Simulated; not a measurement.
The parent structure is InP in the zinc blende structure (space group F-43m, No. 216).

InP is taken in the cubic space group F-43m (No. 216), the zinc blende structure, Pearson symbol cF8. Conventional cell: a = 5.907 Å, b = 5.907 Å, c = 5.907 Å, α = 90.00°, β = 90.00°, γ = 90.00°. P on 4c sees 4 In at 2.558 Å (tetrahedral). In on 4a sees 4 P at 2.558 Å (tetrahedral). (Neighbours: up to the widest gap in distance over summed covalent radii, below 1.35, at either atom; cation-cation and far metal-metal contacts left out.)
(The calculation used a cell of 2 atoms; values per cell refer to that cell.)

The other end (x = 1) is AlIn in the zinc blende structure (space group F-43m, No. 216; a hypothetical phase, not in the database extracts checked): 31.04 Å³/atom, gap zero; this end may not be an ambient phase.

All numbers come from r2SCAN, no SOC.

Al replaces a fraction x of P; each row is one arrangement (x, atoms in the cell, starting space group or random), fully relaxed.

One change was made to it. Results:

| quantity | base | after |
|---|---|---|
| mean first-shell distances | – | P–In 2.526 Å (end compound 2.558 Å), Al–In 2.781 Å (end compound 2.722 Å) |
| deviation of the volume from the linear (Vegard-type) interpolation | – | -3.2 % |
| band gap | 1.03 eV | zero |

Name the change that was made.
A. x(Al) = 0.75, 8 atoms, Cm
B. x(Al) = 0.25, 8 atoms, R3m
C. x(Al) = 0.5, 4 atoms, P-4m2

C, x(Al) = 0.5, 4 atoms, P-4m2. For comparison, the mean first-shell distances in the other runs: x(Al) = 0.75, 8 atoms, Cm gives P–In 2.618 Å (end compound 2.558 Å), Al–In 2.774 Å (end compound 2.722 Å); x(Al) = 0.25, 8 atoms, R3m gives P–In 2.547 Å (end compound 2.558 Å), Al–In 2.809 Å (end compound 2.722 Å).

These are small ordered cells, not random alloys; other orderings at the same x differ. No phonon test of stability was made. All final runs are without spin polarisation. Under x(Al) = 0.5, 4 atoms, P-4m2 and x(Al) = 0.75, 8 atoms, Cm the cell changed shape so far that it is another structure.
